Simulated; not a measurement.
Given:

```yaml
crystal:
  lattice:
    - [1.25012, 0.72176, 3.25317]
    - [-1.25012, 0.72176, 3.25317]
    - [0.00000, -1.44352, 3.25317]
  atoms:
    - { symbol: B, position: [0.66652, 0.66652, 0.66652] }
    - { symbol: N, position: [0.33348, 0.33348, 0.33348] }
```

No spin polarisation.

The values are results of r2SCAN+rVV10, PAW, 500 eV (no spin-orbit coupling), not measurements. Γ-centred 15×15×15 mesh, Fermi–Dirac width 0.05 eV.

Question: Predict the band gap and gap character.

Answer: The band gap is 4.63 eV. The gap character (in this cell's own zone, which can be folded) comes out as indirect, H₀–L (23 % along) → F.

Each relaxation kept the symmetry of its starting cell; stability was not tested.
